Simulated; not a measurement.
## La: La → Sc

The reference is double-hcp (dhcp) La (space group P6_3/mmc, No. 194; a = 3.7847 Å, c = 12.0294 Å).

Now apply this change: Sc takes the place of La on all its sites; the structure is relaxed again.

Computed with r2SCAN (plane waves to 500 eV, PAW, spin-orbit coupling left out), earlier PAW set. Settings: 16×16×5 k-points, 0.05 eV Fermi–Dirac smearing, for the changed cell.

The volume per atom drops by 12.264 Å³ to 25.04 Å³ and the density drops by 3.20 g/cm³ to 2.98 g/cm³. The lattice parameter a decreases by 0.472 Å to 3.313 Å and the c/a ratio stays nearly the same, at 3.181 (any change is too small to resolve with these k-meshes). The space group is still P6_3/mmc (No. 194) and the shortest interatomic distance decreases by 0.4618 Å, from 3.717 Å to 3.256 Å. The band gap stays zero.

The dhcp cell of Sc is hypothetical: scandium's stable form at ambient conditions is plain hcp, which has the same space group but half as many layers along c. Stability against distortions was not tested. All final runs are without spin polarisation.

The program is a code for electronic structure.
